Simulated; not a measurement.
Abridged output:

```
Relaxation: its limit of steps is 50 (relax.max_steps)
Pseudopotential: Zn, paw, valence charge 12
Pseudopotential: Si, paw, valence charge 4
Pseudopotential: P, paw, valence charge 5
Crystal: 8 atoms, lattice volume = 158.206 Å³
Basis set: ecut = 420 eV, 3059 PW (Γ), exchange–correlation on 90×90×90 points (8 copies of the dense FFT grid, shifted against one another)
Bands: 34, of which v1, the nominal top of the filled ones, is band 26 counted from 1 (25 counted from 0)
Symmetry: 8 space group operations
k-points: 75 of 729 (time reversal used)
Functional: x = pbe(κ = 0.804, μ = 0.2195149727645171), c = pbe(β = 0.06672455060314922)
SCF iter   1: F=—  HF=-10935.040969 eV  |F-HF|=—  |Δ(HF+E_count)|=         —  Δρ=9.79e-4  dr2=1.09e-3  ethr=1.77e-3  ⟨swp⟩=9.5  Hψ=14791  notcnv=0  defer=1
SCF iter   2: F=—  HF=-10935.039167 eV  |F-HF|=—  |Δ(HF+E_count)|=   1.80e-3  Δρ=5.83e-4  dr2=3.55e-4  ethr=2.10e-6  ⟨swp⟩=3.0  Hψ=5792  notcnv=0  defer=113
SCF 1 converged in 9 iterations: F = -10935.039323 eV  dr2 = 2.22e-10
relax step   1: F+E_penalty+E_count = -10935.03932333 eV  Δ(F+E_penalty+E_count) = +0.000e0 eV  max|allowed force component| = 9.467e-3 eV/Å  Δτ_max = 0.0000 Å  (9 SCF iters, accepted)
Crystal: 8 atoms, lattice volume = 158.206 Å³
SCF iter   1: F=—  HF=-10935.039341 eV  |F-HF|=—  |Δ(HF+E_count)|=         —  Δρ=3.63e-5  dr2=2.06e-6  ethr=3.81e-9  ⟨swp⟩=3.0  Hψ=8935  notcnv=0  defer=119
SCF iter   2: F=—  HF=-10935.039337 eV  |F-HF|=—  |Δ(HF+E_count)|=   3.57e-6  Δρ=1.77e-5  dr2=4.98e-7  ethr=3.81e-9  ⟨swp⟩=2.4  Hψ=4003  notcnv=0  defer=119
SCF 2 converged in 5 iterations: F = -10935.039337 eV  dr2 = 1.96e-10
relax step   2: F+E_penalty+E_count = -10935.03933708 eV  Δ(F+E_penalty+E_count) = -1.376e-5 eV  max|allowed force component| = 3.557e-3 eV/Å  Δτ_max = 0.0005 Å  (5 SCF iters, accepted)
SCF converged after 5 iterations
Free energy (F): -10935.039337 eV
Internal energy: -10935.039337 eV  (E = F + TS)
E sigma→0 (E₀):  -10935.039337 eV
Entropy (-TS):   -0.000000 eV (-0.000 meV/atom)
Fermi energy:    7.017166 eV
--- Forces (eV/Å), atoms counted from 1 ---
  atom   1  Zn     0.00000000    -0.00000000    -0.00000000
  atom   2  Zn     0.00000000    -0.00000000    -0.00000000
  atom   3  Si     0.00000000    -0.00000000    -0.00000000
  atom   4  Si     0.00000000    -0.00000000    -0.00000000
  atom   5  P     -0.00355682     0.00000000    -0.00000000
  atom   6  P     -0.00000000     0.00355682     0.00000000
  atom   7  P      0.00355682     0.00000000    -0.00000000
  atom   8  P     -0.00000000    -0.00355682     0.00000000
--- Stress (GPa, compression-positive) ---
       -1.254324      -0.000000      -0.000000
       -0.000000      -1.254324       0.000000
       -0.000000       0.000000      -2.921465
  P = ⅓ Tr σ = -1.8100 GPa (-18.100 kbar)
--- Relaxed structure (2 steps of the walk, 2 accepted, 0 SCFs on fresh bases) ---
  atoms:
    - { symbol: Zn, position: [2.501145049420197e-21, 8.633297875823162e-35, 2.501145049420293e-21] }
    - { symbol: Zn, position: [0.75, 0.2500000000000001, 0.5] }
    - { symbol: Si, position: [0.5000000000000001, 0.5000000000000001, 2.5011450494201196e-21] }
    - { symbol: Si, position: [0.2500000000000001, 0.75, 0.5] }
    - { symbol: P, position: [0.8750000000000002, 0.8575845117662024, 0.4825845117662022] }
    - { symbol: P, position: [0.14241548823379788, 0.6250000000000002, 0.01741548823379782] }
    - { symbol: P, position: [0.3750000000000001, 0.392415488233798, 0.5174154882337978] }
    - { symbol: P, position: [0.6075845117662022, 0.12499999999999994, 0.9825845117662023] }
```

What was computed, and what are the main results?

ZnSiP2, 8 atoms in the cell, with PBE (plane waves to 420 eV, PAW, no SOC). The last SCF converged to F = -10935.039337 eV, or -1366.8799 eV per atom, at a pressure of -1.81 GPa. The total energy compares only with runs of the same code, potentials and settings.

The cells carry an imposed strain or load. Whether these cells are dynamically stable was not tested. The cell was made from ZnSiP$_{2}$ in the chalcopyrite structure (space group I-42d, No. 122) by this change: uniaxial strain ε_zz = +2.25 %.

Keys are those of the program.
